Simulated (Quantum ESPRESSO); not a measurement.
A user runs Quantum ESPRESSO on a sheet of W2C (3 atoms in the cell) and asks whether the run is sound. The aim is a self-consistent single point with DFT, PBE, plane waves, PseudoDojo stringent norm-conserving (PBE) pseudopotentials.

Cell that was meant: a = 3.1257 Å, b = 3.1257 Å, c = 16.5414 Å, α = 90.00°, β = 90.00°, γ = 120.00°.

Part of the input:

```fortran
    degauss = 0.0073499
/
&electrons
    conv_thr = 1.0d-3
    mixing_beta = 0.3
/
ATOMIC_SPECIES
```

Output, abridged:

```
     G-vector sticks info
     --------------------
     sticks:   dense  smooth     PW     G-vecs:    dense   smooth      PW
   [... lines left out ...]
        k(    1) = (   0.0000000   0.0000000   0.0000000), wk =   0.0312500
        k(    2) = (   0.0000000   0.1443376   0.0000000), wk =   0.0625000
        k(    3) = (   0.0000000   0.2886751   0.0000000), wk =   0.0625000
   [... 31 lines left out ...]

     Dense  grid:   100017 G-vectors     FFT dimensions: (  36,  36, 192)

     Initial potential from superposition of free atoms

     starting charge      31.9989, renormalised to      32.0000

     negative rho (up, down):  1.358E-05 0.000E+00
     Self-consistent Calculation

     iteration #  1     ecut=    85.00 Ry     beta= 0.30

     negative rho (up, down):  6.077E-07 0.000E+00

     total energy              =    -314.90137461 Ry
     estimated scf accuracy    <       0.93625339 Ry

     iteration #  2     ecut=    85.00 Ry     beta= 0.30

     negative rho (up, down):  1.107E-07 0.000E+00

     total energy              =    -315.10602173 Ry
     estimated scf accuracy    <       0.26209001 Ry

     iteration #  3     ecut=    85.00 Ry     beta= 0.30

     negative rho (up, down):  8.108E-08 0.000E+00

     total energy              =    -315.08219576 Ry
     estimated scf accuracy    <       1.32485966 Ry

   [... 2 blocks of this kind left out ...]

     iteration #  6     ecut=    85.00 Ry     beta= 0.30

     total energy              =    -315.15734203 Ry
     estimated scf accuracy    <       0.00442355 Ry

     iteration #  7     ecut=    85.00 Ry     beta= 0.30
     End of self-consistent calculation

     the Fermi energy is     2.1892 ev

!    total energy              =    -315.15770889 Ry
     estimated scf accuracy    <       0.00014853 Ry
     smearing contrib. (-TS)   =      -0.00639916 Ry
     internal energy E=F+TS    =    -315.15130972 Ry

     convergence has been achieved in   7 iterations

     Forces acting on atoms (cartesian axes, Ry/au):

     atom    1 type  1   force =     0.00844460    0.05921071    0.04491693
     atom    2 type  2   force =     0.00272237   -0.01393264   -0.09979418
     atom    3 type  2   force =    -0.01116697   -0.04527808    0.05487725

     Total force =     0.144712     Total SCF correction =     0.041628
     SCF correction compared to forces is large: reduce conv_thr to get better values

          total   stress  (Ry/bohr**3)                   (kbar)     P=      -93.96
  -0.00078176   0.00001480   0.00003727         -115.00        2.18        5.48
   0.00001480  -0.00072132   0.00007616            2.18     -106.11       11.20
   0.00003727   0.00007616  -0.00041300            5.48       11.20      -60.75

   JOB DONE.
```

Q: Can these results be used? Check the input.

A: The run is not sound. The fault is a convergence threshold that is too loose. A loop that stops early leaves an energy error of second order in the density error, but errors of first order in forces and stress. To fix it, tighten the threshold. The run converged in 7 iterations without an error; against the sound input the free energy is nearly the same (within 1 meV/atom) and the largest force goes from 2.694 to 2.592 eV/Å. The full log also holds: “SCF correction compared to forces is large: reduce conv_thr to get better values”.

The sound input it was made from differs as follows (other fixes are possible):
```diff
-    conv_thr = 1.0d-3
+    conv_thr = 1.0d-9
```

With that input, the run converged in 19 iterations: free energy E − TS -4287.9411 eV; Fermi level (on the code's own zero) 2.21 eV; pressure averaged over the cell with its vacuum -9.86 GPa; largest force (vector length) 2.694 eV/Å (DFT, PBE, plane waves, PseudoDojo stringent norm-conserving (PBE) pseudopotentials).

On the sound input: the starting cell was generated: these elements placed on a structure prototype, without a prior relaxation; it need not be a known phase or ordering of this composition. Its atoms were displaced at random. Spin polarisation is off. Forces in this geometry exceed 1 eV/Å.
